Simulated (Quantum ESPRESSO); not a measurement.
A self-consistent single point of ZrB2 (P6mm, 3 atoms in the cell) with Quantum ESPRESSO.

Level of theory: PBE, SSSP 1.1.2 precision (PBE) pseudopotentials (plane waves; Quantum ESPRESSO 7.5).

```xyz
3
Lattice="1.5929 -2.7590 0.0000 1.5929 2.7590 0.0000 0.0000 0.0000 3.5476" Properties=species:S:1:pos:R:3 pbc="T T T"
Zr     0.0000     0.0000     0.0500
B      1.5929     0.9197     1.7738
B      1.5929    -0.9197     1.7738
```

Reference input (self-consistent single point, DFT, PBE, plane waves, SSSP 1.1.2 precision (PBE) pseudopotentials): ecutwfc = 50 Ry; ecutrho = 400 Ry; occupations = smearing; smearing = fd; degauss = 0.0073499 Ry; potentials = {Zr: Zr_pbe_v1.uspp.F.UPF, B: B_pbe_v1.01.uspp.F.UPF}; K_POINTS = automatic 7 7 6 0 0 0; conv_thr = 1e-10 Ry; mixing_beta = 0.4. This run's input differs from it in these lines:

```diff
@@ -15,4 +15,4 @@
  occupations = 'smearing',
- smearing = 'fd',
- degauss = 0.0073499,
+ smearing = 'cold',
+ degauss = 0.00147,
 /
@@ -34,3 +34,3 @@
 K_POINTS automatic
-7 7 6  0 0 0
+12 12 10  0 0 0
```

Log, with long lists cut:

```
     Self-consistent Calculation

     iteration #  1     ecut=    50.00 Ry     beta= 0.40

     negative rho (up, down):  6.026E-02 0.000E+00

     total energy              =    -112.31864823 Ry
     estimated scf accuracy    <       0.25286720 Ry

     iteration #  2     ecut=    50.00 Ry     beta= 0.40

     negative rho (up, down):  6.101E-02 0.000E+00

     total energy              =    -112.37468985 Ry
     estimated scf accuracy    <       0.00501851 Ry

     iteration #  3     ecut=    50.00 Ry     beta= 0.40

     negative rho (up, down):  6.171E-02 0.000E+00

     total energy              =    -112.37578727 Ry
     estimated scf accuracy    <       0.00151890 Ry

   [... 6 blocks of this kind left out ...]

     iteration # 10     ecut=    50.00 Ry     beta= 0.40

     negative rho (up, down):  6.178E-02 0.000E+00

     total energy              =    -112.37613962 Ry
     estimated scf accuracy    <          4.0E-10 Ry

     iteration # 11     ecut=    50.00 Ry     beta= 0.40

     negative rho (up, down):  6.178E-02 0.000E+00
     End of self-consistent calculation

     Number of k-points >= 100: set verbosity='high' to print the bands.

     the Fermi energy is    15.7766 ev

!    total energy              =    -112.37613962 Ry
     estimated scf accuracy    <          7.4E-12 Ry
     smearing contrib. (-TS)   =      -0.00000516 Ry
     internal energy E=F+TS    =    -112.37613446 Ry

     convergence has been achieved in  11 iterations

     negative rho (up, down):  6.178E-02 0.000E+00

     Forces acting on atoms (cartesian axes, Ry/au):

     atom    1 type  1   force =     0.00000000    0.00000000   -0.02656270
     atom    2 type  2   force =     0.00000000   -0.00000000    0.01328135
     atom    3 type  2   force =     0.00000000    0.00000000    0.01328135

     Total force =     0.032533     Total SCF correction =     0.000004

     negative rho (up, down):  6.178E-02 0.000E+00
          total   stress  (Ry/bohr**3)                   (kbar)     P=      -26.56
  -0.00021167   0.00000000   0.00000000          -31.14        0.00        0.00
   0.00000000  -0.00021167   0.00000000            0.00      -31.14        0.00
   0.00000000   0.00000000  -0.00011825            0.00        0.00      -17.39

   JOB DONE.
```

The run converged in 11 iterations. Against the reference run the free energy is nearly the same (within 1 meV/atom), the pressure moves little (-2.59 to -2.66 GPa) and the largest force goes from 0.663 to 0.683 eV/Å.

The starting cell has typed, rounded lattice constants, without a prior relaxation at this level. Its lattice was rescaled by up to half a per cent. One atom was moved a little off its site on purpose.

Cost on one core of a shared machine: roughly 40 s.
